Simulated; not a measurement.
Al2CdS4, response to strain

Consider Al₂CdS₄ (space group I-4, No. 82; a = 5.521 Å, c = 10.154 Å). Axes: x, y, z lie along a, b, c of the conventional cell.

Strains are applied to the cell and any free atomic positions relax; under biaxial strain the out-of-plane vector relaxes too.

Method: PBEsol/PAW, no spin-orbit coupling.

Notes on the quantities. in-plane stress: mean in-plane stress (compression positive).

| variant | volume per atom | in-plane stress | band gap |
|---|---|---|---|
| base | 22.11 Å³ | – | 2.82 eV |
| biaxial strain +0.75 %, plane normal [001], relaxed out of plane | 22.23 Å³ | -0.3 GPa | 2.76 eV |
| biaxial strain +1.50 %, plane normal [001], relaxed out of plane | 22.35 Å³ | -0.6 GPa | 2.71 eV |
| biaxial strain +2.25 %, plane normal [001], relaxed out of plane | 22.46 Å³ | -0.9 GPa | 2.65 eV |
| biaxial strain +3.00 %, plane normal [001], relaxed out of plane | 22.56 Å³ | -1.2 GPa | 2.58 eV |

Stability against distortions was not tested.
